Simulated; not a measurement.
Pressure series in CuI

The reference is CuI in the wurtzite structure (space group P6_3mc, No. 186; a = 4.1870 Å, c = 6.8978 Å).

Cell and atoms are relaxed at each pressure.

All numbers come from PBEsol (PAW, without spin-orbit coupling).

| pressure (GPa) | volume per atom (Å³/atom) |
|---|---|
| -1 | 26.753 |
| 0 | 26.181 |
| 0.3 | 26.021 |
| 0.7 | 25.817 |
| 1.5 | ? |
| 3 | 24.823 |
| 5 | 24.106 |
| 7.5 | 23.359 |
| 10 | 22.719 |

Question: Fit the third-order Birch–Murnaghan form P(V) = (3B₀/2)[(V₀/V)^(7/3) − (V₀/V)^(5/3)]·[1 + (3/4)(B₀′ − 4)((V₀/V)^(2/3) − 1)] (squares taken in P) to the rows shown and predict the withheld row.

Answer: Least squares on the printed values gives V₀ = 26.180 Å³/atom, B₀ = 49.1 GPa, B₀′ = 5.1; this predicts 25.447 Å³/atom, and the run gives 25.446 Å³/atom, in agreement.

Load acts through the strain it causes; cell and atoms are relaxed under it. No phonon test of stability was made. Tetrahedral semiconductors of this kind turn to denser phases somewhere between about 1 and 50 GPa; those were not computed, so compressed cells here can lie past the real transition. All final runs are without spin polarisation. This is not the structure that CuI has at room temperature and ambient pressure.
